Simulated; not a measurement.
A geometry from early in the relaxation of the (30-31) surface of hcp Ru in its 1x1 cell, outermost plane spacing 0.39 Å in the ideal cut.

```xyz
28
Lattice="2.7214 0.0000 0.0000 -1.3607 13.0930 0.0000 0.0000 0.0000 26.5000" Properties=species:S:1:pos:R:3 pbc="T T T"
Ru     0.0002     9.7650     8.2101
Ru     1.3608     7.5711     8.6118
Ru     1.3608     0.8867     8.9579
Ru     1.3609    11.7517     9.2127
Ru     1.3606     5.1339     9.6516
Ru     0.0001     2.9000     9.9587
Ru     1.3604     9.3254    10.3576
Ru     0.0000     7.1018    10.7548
Ru    -0.0004     0.4917    11.1028
Ru     0.0001    11.3243    11.4760
Ru    -0.0001     4.7198    11.8870
Ru     1.3606     2.4671    12.2436
Ru     0.0001     8.9351    12.6802
Ru     1.3606     6.6791    13.0779
Ru     1.3608     0.0698    13.4221
Ru     1.3605    10.9068    13.8198
Ru     1.3608     4.2818    14.2564
Ru     0.0001     2.0291    14.6130
Ru     1.3606     8.5176    15.0240
Ru     0.0004     6.2572    15.3972
Ru     1.3607    12.7401    15.7452
Ru     0.0003    10.5165    16.1424
Ru    -0.0001     3.8489    16.5413
Ru     1.3608     1.6150    16.8484
Ru    -0.0002     8.0901    17.2873
Ru     1.3606     5.8622    17.5421
Ru    -0.0001    12.2708    17.8882
Ru     1.3605    10.0769    18.2899
```

Set-up: 28 atoms, 10.4 Å thick at the start (thin: gaps and levels are the slab's own); mesh 14x3x1; 0.1 eV smearing; dipole correction on; one frame; held to the part of the start's symmetry that mesh and held atoms allow; no spin, no spin-orbit, no U.

### Question
Which of the free atoms feel forces over three tenths of the largest in PBE, and what are they?

### Answer


| atom | Fx (eV/Å) | Fy | Fz |
|---|---|---|---|
| Ru2 | 0.00 | -0.38 | -0.94 |
| Ru27 | 0.00 | 0.38 | 0.94 |
| Ru7 | 0.00 | 0.29 | 0.63 |
| Ru22 | 0.00 | -0.29 | -0.63 |
| Ru1 | 0.00 | 0.05 | -0.66 |
| Ru28 | 0.00 | -0.05 | 0.66 |
| Ru3 | 0.00 | 0.08 | -0.52 |
| Ru26 | 0.00 | -0.08 | 0.52 |
| Ru8 | 0.00 | 0.02 | 0.45 |
| Ru21 | 0.00 | -0.02 | -0.45 |
| Ru13 | 0.00 | 0.01 | 0.32 |
| Ru16 | 0.00 | -0.01 | -0.32 |
